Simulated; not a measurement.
The parent structure is PtS$_{2}$ in the CdI2 type structure (space group P-3m1, No. 164; a = 3.552 Å, c = 5.128 Å; layered, stacked along the Cartesian z axis). Axes: x lies along a and z along c of the hexagonal cell.

Method: r2SCAN+rVV10, without spin-orbit coupling.

For the base:

| Property | Value |
|---|---|
| Band gap | 0.80 eV |

It is then changed as follows: uniaxial strain ε_yy = −0.19 %, all other strain components held at zero; the atoms relax in the strained cell.

### Question
Estimate the effect on the stress.

### Answer
The stress (xx, yy, zz, yz, xz, xy; compression positive) is (0.12, 0.41, 0.05, 0.04, 0.00, 0.00) GPa.

### Question
What does the calculation give for the band gap after the change?

### Answer
The band gap is 0.79 eV. The band edges of the two cells were read at different k-points, so the difference of 0.01 eV from the base can't be taken as an effect of the strain.

### Question
How does this affect the energy relative to the base?

### Answer
The energy is nearly the same.

With Pt present, leaving out spin-orbit coupling can change the band edges. No phonon test of stability was made.
